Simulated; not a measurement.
Nb3Au, pressure series

Consider Nb3Au in the A15 (Cr3Si type) structure (space group Pm-3n, No. 223; a = 5.1743 Å).

Cell and atoms are relaxed at each pressure.

Computed with plane-wave PAW DFT at the PBEsol level (unnamed code 420 eV), no SOC.

| pressure (GPa) | volume per atom (Å³/atom) |
|---|---|
| 0 | 17.317 |
| 0.3 | ? |
| 0.7 | 17.257 |
| 1.5 | 17.191 |
| 3 | 17.068 |
| 5 | 16.912 |
| 7.5 | 16.727 |
| 10 | 16.552 |

Problem. Fit the third-order Birch–Murnaghan form P(V) = (3B₀/2)[(V₀/V)^(7/3) − (V₀/V)^(5/3)]·[1 + (3/4)(B₀′ − 4)((V₀/V)^(2/3) − 1)] (squares taken in P) to the rows shown and predict the withheld row.

Solution. Least squares on the printed values gives V₀ = 17.317 Å³/atom, B₀ = 201 GPa, B₀′ = 4.3; this predicts 17.291 Å³/atom, and the run gives 17.291 Å³/atom, in agreement.

Load acts through the strain it causes; cell and atoms are relaxed under it. No phonon test of stability was made. No other phases were tried under pressure. The final runs are not spin-polarised.
